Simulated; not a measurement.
rock salt PbTe, (001) cell, strained to PbTe -3.0% (held in plane at the lattice of PbTe strained by -3 %): strain -3.00 and -3.00 % in plane, +0.33 % along the normal after relaxing.

```yaml
crystal:
  lattice:
    - [4.50593, 0.00000, 0.00000]
    - [0.00000, 4.50593, 0.00000]
    - [0.00000, 0.00000, 6.59100]
  atoms:
    - { symbol: Pb, position: [0.00000, 0.00000, 0.00000] }
    - { symbol: Te, position: [0.50000, 0.50000, 0.00000] }
    - { symbol: Pb, position: [0.50000, 0.50000, 0.50000] }
    - { symbol: Te, position: [0.00000, 0.00000, 0.50000] }
```

Levels used, each named beside its values: PBE (plane waves to 420 eV, PAW); PBE with spin-orbit coupling (plane waves to 420 eV, PAW); HSE06 (plane waves to 420 eV, PAW); HSE06 with spin-orbit coupling (plane waves to 420 eV, PAW). Geometries and values that name no level are of the first. Values not marked SOC have no spin–orbit coupling. Its k-point mesh 7×7×5, Fermi–Dirac width 0.01 eV. HSE06 ran on meshes of its own (5×5×3, 4×4×3); its edges and gaps are taken over the mesh and over extra points off it, mostly where PBE has its edges.

All levels ran on one geometry.

```json
[
 {"level": "PBE", "mesh": "7×7×5", "gap (eV)": "0.66", "valence edge over the mean potential (eV)": "2.25", "conduction edge (eV)": "2.90"},
 {"level": "HSE06", "mesh": "5×5×3", "gap (eV)": "?", "valence edge over the mean potential (eV)": "?", "conduction edge (eV)": "?"},
 {"level": "PBE+SOC", "mesh": "7×7×5", "gap (eV)": "0.09", "valence edge over the mean potential (eV)": "–", "conduction edge (eV)": "–"},
 {"level": "HSE06+SOC", "mesh": "4×4×3", "gap (eV)": "?", "valence edge over the mean potential (eV)": "–", "conduction edge (eV)": "–"}
]
```

### Question
Some entries are withheld; supply them.

### Answer

- HSE06, gap (eV): 1.03
- HSE06, valence edge over the mean potential (eV): 2.00
- HSE06, conduction edge (eV): 3.03
- HSE06+SOC, gap (eV): 0.09
